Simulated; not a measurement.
CsCl-type TiCo was calculated with BLYP (PAW).

Settings: plane-wave cutoff 520 eV, 22×22×22 k mesh, Fermi–Dirac smearing 0.029 eV (set by the program), no spin polarisation, scalar-relativistic PAW data made under PBE.

Computed at the level's own relaxed cell.

Elastic tensor (GPa, Voigt notation, ions relaxed):

```
  199.3   146.5   146.5     0.0     0.0     0.0
  146.5   199.3   146.5     0.0     0.0     0.0
  146.5   146.5   199.3     0.0     0.0     0.0
    0.0     0.0     0.0    44.3     0.0     0.0
    0.0     0.0     0.0     0.0    44.3     0.0
    0.0     0.0     0.0     0.0     0.0    44.3
```

Q: Work out the Voigt, Reuss and Hill averages of the bulk and shear moduli, Young's modulus and Poisson's ratio from the printed constants.

A: K_V = [C11 + C22 + C33 + 2(C12 + C13 + C23)]/9 = [597.9 + 2 × 439.5]/9 = 164.1 GPa. G_V = [597.9 − 439.5 + 3 × 132.9]/15 = 37.1 GPa. From the compliances S = C⁻¹, K_R = 164.1 and G_R = 34.8 GPa. Hill means: K = 164.1, G = 36.0 GPa. E = 9KG/(3K + G) = 101 GPa, ν = (3K − 2G)/(6K + 2G) = 0.40, K/G = 4.56.
